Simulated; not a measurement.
System: GaSe (P-6m2, No. 187). Method: PBE-D3(BJ) (plane waves, PAW).

Settings: plane-wave cutoff 500 eV, 12×12×4 k mesh (along the axes of the cell as run), Fermi–Dirac smearing 0.05 eV, scalar-relativistic PAW data made under PBE.

Cell (relaxed at this level):

```cif
data_Ga4Se4
_chemical_formula_sum 'Ga4 Se4'
_space_group_name_H-M_alt 'P 1'
_space_group_IT_number 1
_cell_length_a 3.77243
_cell_length_b 3.77243
_cell_length_c 15.86683
_cell_angle_alpha 90.000
_cell_angle_beta 90.000
_cell_angle_gamma 120.000
loop_
_space_group_symop_operation_xyz
  'x, y, z'
loop_
_atom_site_label
_atom_site_type_symbol
_atom_site_fract_x
_atom_site_fract_y
_atom_site_fract_z
_atom_site_occupancy
Ga1 Ga 0.00000 0.00000 0.07702 1
Ga2 Ga 0.00000 0.00000 0.92298 1
Ga3 Ga 0.66667 0.33333 0.42299 1
Ga4 Ga 0.66667 0.33333 0.57701 1
Se1 Se 0.66667 0.33333 0.84890 1
Se2 Se 0.66667 0.33333 0.15110 1
Se3 Se 0.33333 0.66667 0.65116 1
Se4 Se 0.33333 0.66667 0.34884 1
```

Question: Predict the band gap.

Answer: 
- band gap = 0.80 eV (on the SCF k mesh)

Spin–orbit coupling is not included.

The computed numbers hold no vibrational or temperature effects.

Cost on a shared machine: around 5 core-minutes (rough).

The program is an electronic-structure code.
